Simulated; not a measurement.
The parent structure is WC (space group P-6m2, No. 187; a = 2.9219 Å, c = 2.8471 Å).

The other end (x = 1) is WB (space group P-6m2, No. 187; a hypothetical phase, not in the database extracts checked): 11.53 Å³/atom, gap zero; this end may not be an ambient phase.

Level of theory: DFT with PBE, PAW potentials and a 420 eV plane-wave cutoff, scalar-relativistic without spin-orbit coupling.

Base values:

The volume per atom comes out as 10.52 Å³.

Now apply this change: B replaces 25.0 % of the C, ordered in a cell of 8 atoms (starting symmetry Pmm2) and fully relaxed.

Starting cell:

```
CELL_PARAMETERS angstrom
     -2.94500     0.00000     0.00000
      0.00000    -5.10089     0.00000
      0.00000     0.00000     5.73931
ATOMIC_POSITIONS crystal
  W  0.00000 0.00000 0.00000
  W  0.00000 0.00000 0.50000
  W  0.50000 0.50000 0.00000
  W  0.50000 0.50000 0.50000
  C  0.50000 0.83333 0.25000
  C  0.50000 0.83333 0.75000
  C  0.00000 0.33333 0.25000
  B  0.00000 0.33333 0.75000
```

Task: Estimate the effect on the mean first-shell distances, mixing energy and volume per atom.

Result: The mean first-shell distances comes out as C–W 2.220 Å (end compound 2.207 Å), B–W 2.238 Å (end compound 2.284 Å); the mixing energy comes out as +0.02 eV/atom (to 0.01 eV only: unlike meshes or grids) (against an end that may be hypothetical); the volume per atom increases by 0.24 Å³, from 10.52 Å³ to 10.76 Å³.

Each cell is one ordered arrangement of few atoms, which overstates ordering effects compared with a random alloy. Stability against distortions was not tested. The final runs are not spin-polarised. An odd electron count without spin: W4BC3 and WB.
